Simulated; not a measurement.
# Ni under a change: biaxial strain −0.95 %, plane normal [001], relaxed out of plane

Consider Ni in the hcp (Mg type) structure (space group P6_3/mmc, No. 194; a = 2.454 Å, c = 4.044 Å; ferromagnetic; relaxed with 0.1 eV smearing). Axes: x lies along a and z along c of the hexagonal cell.

It is then changed as follows: compressive biaxial strain of 0.95 % in the plane normal to [001], as in epitaxy on a mismatched substrate; the out-of-plane cell vector and the atoms relax.

The values are results of an electronic-structure code, r2SCAN, PAW, cutoff 500 eV, no spin-orbit coupling, not measurements. Settings: 27×27×14 k-points, 0.1 eV Fermi–Dirac smearing. The cell's shape is sensitive to these: with 22×22×12 k-points and 0.05 eV smearing the unstrained cell relaxes to a = 2.446 Å, c = 4.069 Å, a change in c about as large as the one from the strain, so the out-of-plane strain below holds for these settings only.

| quantity | base | changed | shift |
|---|---|---|---|
| space group | P6_3/mmc (No. 194) | P6_3/mmc (No. 194) | – |
| shortest interatomic distance | 2.454 Å | 2.430 Å | -0.0233 Å |
| band gap | zero | zero | – |
| magnetic state | ferromagnetic | ferromagnetic | – |
| largest site moment | 0.79 μB | 0.78 μB | -0.01 μB |
| out-of-plane strain | – | +0.69 % | – |
| mean in-plane stress (compression positive) | – | +4.3 GPa | – |

Cost of the whole job for the changed cell (relaxation, final SCF and bands): about 5 core-minutes (a rough figure).

Other magnetic orders, which the real material may have, were not ruled out. No phonon test of stability was made. This is not the structure that Ni has at room temperature and ambient pressure.
